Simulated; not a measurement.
We look at the formation energy of N_i in Cu3N (Pm-3m). Reaction: 8 Cu3N (Pm-3m) + 1/2 N2 (gas) → cell A.

Cell A: a supercell of 32 sites of Cu3N (Pm-3m) with N off the lattice sites (12 Cu at 2.64 Å); spin state with PBE: run without spin, k-point mesh 5×5×5.
```xyz
33
Lattice="7.6528 0.0000 0.0000 0.0000 7.6528 0.0000 0.0000 0.0000 7.6528" Properties=species:S:1:pos:R:3 pbc="T T T"
Cu     0.0159     0.0159     1.9132
Cu     1.9132     0.0494    -0.0494
Cu     0.0494     1.9132    -0.0494
N     -0.0150    -0.0150     0.0150
Cu     0.0494     0.0494     5.7396
Cu     1.9132     0.0494     3.8758
Cu     0.0494     1.9132     3.8758
N     -0.0150    -0.0150     3.8114
Cu     0.0159     3.8105     1.9132
Cu     1.9132     3.7770    -0.0494
Cu     0.0159     5.7396    -0.0159
N     -0.0150     3.8414     0.0150
Cu     0.0494     3.7770     5.7396
Cu     1.9132     3.7770     3.8758
Cu     0.0159     5.7396     3.8423
N     -0.0150     3.8414     3.8114
Cu     3.8105     0.0159     1.9132
Cu     5.7396     0.0159    -0.0159
Cu     3.7770     1.9132    -0.0494
N      3.8414    -0.0150     0.0150
Cu     3.7770     0.0494     5.7396
Cu     5.7396     0.0159     3.8423
Cu     3.7770     1.9132     3.8758
N      3.8414    -0.0150     3.8114
Cu     3.8105     3.8105     1.9132
Cu     5.7396     3.8105    -0.0159
Cu     3.8105     5.7396    -0.0159
N      3.8414     3.8414     0.0150
Cu     3.7770     3.7770     5.7396
Cu     5.7396     3.8105     3.8423
Cu     3.8105     5.7396     3.8423
N      3.8414     3.8414     3.8114
N      1.9132     1.9132     5.7396
```

Reference: Cu3N (Pm-3m), 32 atoms in the cell, the relaxed perfect crystal repeated, atoms not moved again; spin state with PBE: run without spin, k-point mesh 5×5×5 on the run's own vectors.

Reference: an isolated N2 molecule (singlet) in a box of 11 × 11 × 13 Å.

Plane-wave PAW calculations with the program, its default PAW set, cutoff 420 eV. The structures are at rest with PBE, within the held lattices. Neutral cells; Fermi-Dirac smearing of at most 0.10 eV in the solids, energies taken to zero width. Larger cells are relaxed from a start prepared with the learned potential CHGNet, on a coarser mesh till forces fall under 0.03 eV/Å, which some starts already meet. A dispersion term (D3(BJ), or D4 for r2SCAN) was computed beside these levels and is taken off wherever the name lacks it. Static lattices, no vibrational contributions. Cells are local rest points, mostly with their start's symmetry. No Hubbard U is applied. No correction for cell size. Mesh and cell size may move defect energies by 0.1 eV or more. The value holds for the reservoirs listed; other chemical potentials shift it. Cell A has symmetry Pm-3m within 0.02 Å and got no random move, so less symmetric positions, which may lie lower, weren't tried. Nor was a magnetic state: the added N sits far from all Cu, so its open 2p shell may well carry a moment, which would lower the formation energy.

What value does PBE give for this symmetric site, held without spin?

4.26 eV, for 8 Cu3N (Pm-3m) + 1/2 N2 (gas) → cell A without spin polarisation.
